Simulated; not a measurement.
We look at the strain energy of CdS, cell A over cell B. The value is E(A) − E(B), in meV per atom.

A: CdS (wurtzite, P6₃mc), 4 atoms in the cell, strained: lattice held at the given values, k-point mesh 8×8×5 on the run's own vectors.
```
CdS
1.0
    4.33559     0.00000     0.00000
   -2.16780     3.75473     0.00000
    0.00000     0.00000     6.64403
Cd S
2 2
Direct
  0.66667   0.33333   0.49388
  0.33333   0.66667   0.99388
  0.66667   0.33333   0.88312
  0.33333   0.66667   0.38312
```

B: CdS (wurtzite, P6₃mc), 4 atoms in the cell, strained: lattice held at the given values, k-point mesh 8×8×5 on the run's own vectors.
```yaml
crystal:
  lattice:
    - [4.16884, 0.00000, 0.00000]
    - [-2.08442, 3.61032, 0.00000]
    - [0.00000, 0.00000, 6.77962]
  atoms:
    - { symbol: Cd, position: [0.66667, 0.33333, 0.50022] }
    - { symbol: Cd, position: [0.33333, 0.66667, 0.00022] }
    - { symbol: S, position: [0.66667, 0.33333, 0.87678] }
    - { symbol: S, position: [0.33333, 0.66667, 0.37678] }
```

Plane-wave PAW calculations with the program, its default PAW set, cutoff 420 eV, 500 eV for r2SCAN. The structures are at rest with PBE, within the held lattices; other levels are single points on them. HSE06 runs on coarser k-point meshes, mended by the PBE difference between the two meshes. Neutral cells; Fermi-Dirac smearing of at most 0.05 eV in the solids, energies taken to zero width. The lattices are those relaxed with PBE or held as stated, so at other levels the solids can be strained, which adds to the spread. A dispersion term (D3(BJ), or D4 for r2SCAN) was computed beside these levels and is taken off wherever the name lacks it. Static lattices, no vibrational contributions.

Task: Give the value at the level PBE.

Result: 13 meV/atom for A less B, so CdS (wurtzite, P6₃mc) (B) lies lower.

Task: List the value at the remaining levels and say how far they part.

Result: 
```csv
Functional,value (meV/atom),less PBE
r2SCAN,27,14
HSE06,25,12
```

The levels span 14 meV/atom, from PBE (13) to r2SCAN (27).
